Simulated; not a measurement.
Electronic density of states of amorphous In9Ga9Zn9O37Ag2, density 6.03 g/cm³, on a 2×2×2 Γ-centred mesh with a Gaussian width of 0.1 eV; energies count from the Fermi level, whose place inside the gap is arbitrary. Cell and mesh are small, so fine structure isn't converged. These are PBE, scalar-relativistic without spin-orbit coupling (plane waves to 420 eV, PAW) values and carry that method's errors. Sampling: a 2×2×2 Γ-centred mesh; Fermi-Dirac width 0.02 eV; no spin polarisation.

Preparation: random packing, a CHGNet melt and quench, and a DFT relaxation. O atoms were pushed apart under 1.9 Å during the dynamics, to hinder bonds among them. The hot cell started wider than the set density and was brought back towards it in steps. It is the lowest in DFT energy of 2 quenches. It is a model cell: composition and starting density were chosen by hand, and all elements were melted together. No dispersion term was used. Its density started from a set value of 6.03 and ended at 6.03 g/cm³. Cooling (nominally 210 K/ps over its main leg) ran many orders faster than in experiment, which tends to leave more defects and strain. Values belong to this one cell and scatter from quench to quench. The volume was held where the preparation left it and the shape relaxed, at a PBE pressure of 3.4 GPa. Stress components on the final sampling reach 3.5 GPa. On a 2×2×2 Γ-centred mesh force components of up to 0.17 eV/Å stay, since the relaxation ran on the zone centre alone.

(E - EF (eV), states/(eV atom)): (-12.00, 0.00); (-11.90, 0.00); (-11.80, 0.00); (-11.70, 0.00); (-11.60, 0.00); (-11.50, 0.00); (-11.40, 0.00); (-11.30, 0.00); (-11.20, 0.00); (-11.10, 0.00); (-11.00, 0.00); (-10.90, 0.00); (-10.80, 0.00); (-10.70, 0.00); (-10.60, 0.00); (-10.50, 0.00); (-10.40, 0.00); (-10.30, 0.00); (-10.20, 0.00); (-10.10, 0.00); (-10.00, 0.00); (-9.90, 0.00); (-9.80, 0.00); (-9.70, 0.00); (-9.60, 0.00); (-9.50, 0.00); (-9.40, 0.00); (-9.30, 0.00); (-9.20, 0.00); (-9.10, 0.00); (-9.00, 0.00); (-8.90, 0.00); (-8.80, 0.00); (-8.70, 0.00); (-8.60, 0.00); (-8.50, 0.00); (-8.40, 0.00); (-8.30, 0.00); (-8.20, 0.00); (-8.10, 0.00); (-8.00, 0.00); (-7.90, 0.00); (-7.80, 0.00); (-7.70, 0.00); (-7.60, 0.00); (-7.50, 0.00); (-7.40, 0.00); (-7.30, 0.03); (-7.20, 0.16); (-7.10, 0.28); (-7.00, 0.30); (-6.90, 0.33); (-6.80, 0.34); (-6.70, 0.36); (-6.60, 0.39); (-6.50, 0.42); (-6.40, 0.48); (-6.30, 0.50); (-6.20, 0.52); (-6.10, 0.61); (-6.00, 0.74); (-5.90, 0.80); (-5.80, 0.83); (-5.70, 1.00); (-5.60, 1.26); (-5.50, 1.37); (-5.40, 1.39); (-5.30, 1.32); (-5.20, 1.25); (-5.10, 1.19); (-5.00, 1.10); (-4.90, 0.94); (-4.80, 0.81); (-4.70, 0.70); (-4.60, 0.61); (-4.50, 0.61); (-4.40, 0.64); (-4.30, 0.63); (-4.20, 0.62); (-4.10, 0.62); (-4.00, 0.56); (-3.90, 0.59); (-3.80, 0.65); (-3.70, 0.64); (-3.60, 0.68); (-3.50, 0.67); (-3.40, 0.69); (-3.30, 0.78); (-3.20, 0.79); (-3.10, 0.75); (-3.00, 0.79); (-2.90, 0.83); (-2.80, 0.70); (-2.70, 0.72); (-2.60, 0.84); (-2.50, 0.87); (-2.40, 0.88); (-2.30, 0.87); (-2.20, 0.82); (-2.10, 0.84); (-2.00, 0.88); (-1.90, 0.92); (-1.80, 0.92); (-1.70, 0.88); (-1.60, 0.85); (-1.50, 0.83); (-1.40, 0.86); (-1.30, 0.84); (-1.20, 0.80); (-1.10, 0.75); (-1.00, 0.73); (-0.90, 0.70); (-0.80, 0.60); (-0.70, 0.52); (-0.60, 0.41); (-0.50, 0.28); (-0.40, 0.18); (-0.30, 0.14); (-0.20, 0.04); (-0.10, 0.00); (0.00, 0.00); (0.10, 0.00); (0.20, 0.01); (0.30, 0.02); (0.40, 0.01); (0.50, 0.00); (0.60, 0.00); (0.70, 0.00); (0.80, 0.00); (0.90, 0.00); (1.00, 0.00); (1.10, 0.00); (1.20, 0.01); (1.30, 0.04); (1.40, 0.06); (1.50, 0.05); (1.60, 0.04); (1.70, 0.02); (1.80, 0.03); (1.90, 0.06); (2.00, 0.06); (2.10, 0.08); (2.20, 0.11); (2.30, 0.11); (2.40, 0.07); (2.50, 0.04); (2.60, 0.04); (2.70, 0.05); (2.80, 0.11); (2.90, 0.10); (3.00, 0.07); (3.10, 0.10); (3.20, 0.11); (3.30, 0.15); (3.40, 0.20); (3.50, 0.20); (3.60, 0.17); (3.70, 0.19); (3.80, 0.15); (3.90, 0.16); (4.00, 0.19); (4.10, 0.19); (4.20, 0.20); (4.30, 0.22); (4.40, 0.26); (4.50, 0.28); (4.60, 0.26); (4.70, 0.22); (4.80, 0.24); (4.90, 0.29); (5.00, 0.29); (5.10, 0.30); (5.20, 0.27); (5.30, 0.26); (5.40, 0.27); (5.50, 0.35); (5.60, 0.38); (5.70, 0.35); (5.80, 0.36); (5.90, 0.35); (6.00, 0.30); (6.10, 0.26); (6.20, 0.28); (6.30, 0.33); (6.40, 0.35); (6.50, 0.34); (6.60, 0.33); (6.70, 0.32); (6.80, 0.36); (6.90, 0.29); (7.00, 0.30); (7.10, 0.35); (7.20, 0.29); (7.30, 0.29); (7.40, 0.27); (7.50, 0.29); (7.60, 0.27); (7.70, 0.33)

The level gap on this mesh is 0.57 eV; the broadening fills part of it in the curve. The small separate peak near 0.3 eV is the bottom of the conduction band at Γ, not a defect level: the band rises steeply away from Γ, and the coarse mesh leaves the stretch above the peak empty.
